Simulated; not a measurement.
**From total energies to the order of phases: HfO2 with two N and one O vacancy**

Cells of 16 cation and 32 anion sites of HfO2, atoms and cell relaxed at PBE from the phase named, static lattice at 0 K. Energies are per cation site over the monoclinic cell of the same make-up. N or F replaces O. Two guests sit on neighbouring sites. A vacancy empties an O site next to the guests. These are ordered model cells; other placings weren't searched. The polar orthorhombic and tetragonal start left its phase on relaxing and isn't shown.

Plane-wave PAW runs of the program, PBE at 420 eV, r2SCAN at 500 eV on the PBE geometry, without spin–orbit coupling or a Hubbard term. No spin polarisation.

| phase | total energy of the cell, PBE (eV) | volume (Å³) | highest filled to lowest empty level, PBE (eV) | space group at the end |
|---|---|---|---|---|
| monoclinic | -268847.008 | 576.9 | 2.25 | P1 |
| antipolar orthorhombic | -268846.514 | 545.8 | 2.65 | P1 |

**Question.** Give each phase's energy per cation site against the monoclinic cell, and name the lowest of the phases shown.

**Answer.** 
- antipolar orthorhombic: (-268846.514 − (-268847.008)) eV / 16 = +31 meV

At PBE the monoclinic cell is the lowest of those shown, at 0 K; surfaces, strain and heat, which films add, aren't in these numbers. On the same geometries r2SCAN gives -2 meV (antipolar orthorhombic), so the two cells are nearly level there and so small a difference, without relaxing at r2SCAN, doesn't settle their order. The energy difference between the two cells depends on the functional.
